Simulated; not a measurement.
Sn_Si in alpha quartz: one set of geometries, relaxed with PBE, evaluated (PAW, plane waves to 420 eV, 500 eV under r2SCAN) with PBE, r2SCAN.

Details: 243-site cell; Γ-point k-points; start: the Si site; charged states image-corrected; no spin–orbit coupling; not converged in cell size; flagged in the runs: a host whose relaxation on this sampling wasn't shown to rest, a strain field that reaches the edge of the cell, zone-centre sampling.

```
quantity                                                  PBE  r2SCAN
-------------------------------------------------------  ----  ------
host gap (eV)                                            5.68    6.32
ε(0/−1) above the VBM (eV)                               4.56    5.09
neutral formation energy against silicon, beta tin (eV)  4.77    4.82
largest moment on one atom at charge −1 (μB)             0.16    0.17
```

PBE narrows the gap by 0.64 eV against r2SCAN, the highest level run, and puts the level shown 0.53 eV lower above the valence-band maximum (from the rounded values).

The program is an electronic-structure code.
